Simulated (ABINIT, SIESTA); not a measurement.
An ABINIT input for a self-consistent single point of LaF₃ (P1, 8 atoms in the cell) (DFT, PBEsol, plane waves, norm-conserving pseudopotentials (PseudoDojo nc-sr-04 PBEsol standard)):

```
# LaF3, PseudoDojo nc-sr-04 PBEsol standard
pp_dirpath "./"
pseudos "La.upf, F.upf"
acell 4.1498600000 4.1498598423 7.3265000000 Angstrom
rprim
         1.0000000000    0.0000000000    0.0000000000
        -0.5000000190    0.8660253928    0.0000000000
         0.0000000000    0.0000000000    1.0000000000
natom 8
ntypat 2
znucl 57 9
typat 1 1 2 2 2 2 2 2
xred
         0.6750220000    0.3386720000    0.7489790000
         0.3255590000    0.6604940000    0.2527380000
         0.3394780000    0.6658850000    0.9216090000
         0.6689190000    0.3438330000    0.0817270000
         0.6640100000    0.3406840000    0.4192320000
         0.3348350000    0.6638910000    0.5767740000
         0.9996140000    0.0005190000    0.2488230000
         0.9925640000    0.9860220000    0.7501180000
ecut 1497 eV
occopt 3
tsmear 0.00183747
nband 41
kptopt 1
ngkpt 4 4 2
nshiftk 1
shiftk 0 0 0
nstep 50
tolvrs 1.0e-11
prtwf 0
prtden 0
prtvol 1
enunit 1
```

Question: Give the SIESTA input for the same structure, mesh, smearing and functional.

Answer: This is the input that was run; spellings and numerical settings could be chosen otherwise.

```
# files in the folder: La.psml F.psml (PseudoDojo PBEsol standard)
SystemName  LaF3
SystemLabel siesta

NumberOfAtoms                8
NumberOfSpecies              2
%block ChemicalSpeciesLabel
  1 57 La
  2 9 F
%endblock ChemicalSpeciesLabel
LatticeConstant              1.0 Ang
%block LatticeVectors
     4.149860000    0.000000000    0.000000000
    -2.074930000    3.593884000    0.000000000
     0.000000000    0.000000000    7.326500000
%endblock LatticeVectors
AtomicCoordinatesFormat      Ang
%block AtomicCoordinatesAndAtomicSpecies
     2.098526104    1.217147882    5.487394644  1
    -0.019454544    2.373738819    1.851684957  1
     0.027121410    2.393113447    6.752168339  2
     2.062490795    1.235695917    0.598772865  2
     2.048653086    1.224378777    3.071503248  2
     0.011991020    2.385947243    4.225734711  2
    -0.002678735    0.001865226    1.823001709  2
    -0.001854987   -0.050235311    5.495739527  2
%endblock AtomicCoordinatesAndAtomicSpecies

XC.functional                GGA
XC.authors                   PBEsol
PAO.BasisSize                DZP
PAO.EnergyShift              0.005 Ry
MeshCutoff                   300 Ry
%block kgrid.MonkhorstPack
    4   0   0  0.0
    0   4   0  0.0
    0   0   2  0.0
%endblock kgrid.MonkhorstPack
OccupationFunction           FD
ElectronicTemperature        580.23 K

MaxSCFIterations             150
SCF.Mixer.Method             Broyden
SCF.Mixer.Weight             0.2
SCF.Mixer.History            8
SCF.DM.Tolerance             1.0E-05
Diag.ParallelOverK           true
WriteForces                  true
```

Basis, cutoffs, solver keys and any potentials are the target program's own. This input uses DFT, GGA PBEsol, numerical atomic orbitals DZP, PseudoDojo PBEsol standard norm-conserving potentials (rewritten from UPF to PSML).

The starting cell comes from a database of computed structures (which also holds hypothetical and non-ambient phases and stackings), without a prior relaxation at this level. Its atoms were displaced at random from the sites of space group no. 194.
